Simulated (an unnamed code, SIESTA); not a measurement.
An unnamed-code input for a self-consistent single point of LiYSe2 (R-3m, 4 atoms in the cell) (DFT, PBEsol, plane waves, PAW files made with PBE):

Unnamed-code input:
```yaml
crystal:
  lattice:
    - [1.993938, 1.151201, 6.340321]
    - [-1.993938, 1.151201, 6.340321]
    - [0.000000, -2.302401, 6.340321]
  atoms:
    - { symbol: Li, position: [0.500000, 0.500000, 0.500000] }
    - { symbol: Y, position: [0.000000, 0.000000, 0.000000] }
    - { symbol: Se, position: [0.751086, 0.751086, 0.751086] }
    - { symbol: Se, position: [0.248914, 0.248914, 0.248914] }
basis:
  ecutwfc: 420.0 eV
kpoints:
  mp_grid: { grid: [5, 5, 5] }
hamiltonian:
  xc: pbesol
  pseudopotentials: { paw: { folder: ./paw }, kind: paw }
scf:
  occupations: { method: fixed }
output:
  forces: true
  eigenvalues: true
  stress: true
```

Problem. Write the same calculation as an input for SIESTA.

Solution. This is the input that was run; spellings and numerical settings could be chosen otherwise.

```
# files in the folder: Li.psml Y.psml Se.psml (PseudoDojo PBEsol standard)
SystemName  LiYSe2
SystemLabel liyse2

NumberOfAtoms                4
NumberOfSpecies              3
%block ChemicalSpeciesLabel
  1 3 Li
  2 39 Y
  3 34 Se
%endblock ChemicalSpeciesLabel
LatticeConstant              1.0 Ang
%block LatticeVectors
     1.993938000    1.151201000    6.340321000
    -1.993938000    1.151201000    6.340321000
     0.000000000   -2.302401000    6.340321000
%endblock LatticeVectors
AtomicCoordinatesFormat      Ang
%block AtomicCoordinatesAndAtomicSpecies
     0.000000000    0.000000500    9.510481500  1
     0.000000000    0.000000000    0.000000000  2
     0.000000000    0.000000751   14.286379016  3
    -0.000000000    0.000000249    4.734583984  3
%endblock AtomicCoordinatesAndAtomicSpecies

XC.functional                GGA
XC.authors                   PBEsol
PAO.BasisSize                TZP
PAO.EnergyShift              0.005 Ry
PAO.Polarization.NonPerturbative true
MeshCutoff                   300 Ry
%block kgrid.MonkhorstPack
    5   0   0  0.0
    0   5   0  0.0
    0   0   5  0.0
%endblock kgrid.MonkhorstPack
OccupationFunction           FD
ElectronicTemperature        10 K

MaxSCFIterations             150
SCF.Mixer.Method             Broyden
SCF.Mixer.Weight             0.25
SCF.Mixer.History            8
SCF.DM.Tolerance             1.0E-04
Diag.ParallelOverK           true
WriteForces                  true
Charge.Mulliken              end
```

Basis, cutoffs, solver keys and any potentials are the target program's own. This input uses DFT, GGA PBEsol, numerical atomic orbitals TZP, PseudoDojo PBEsol standard norm-conserving potentials (rewritten from UPF to PSML).

The starting cell comes from a database of computed structures (which also holds hypothetical and non-ambient phases and stackings), without a prior relaxation at this level. Its lattice was rescaled by a random factor within 2.5 % of one.
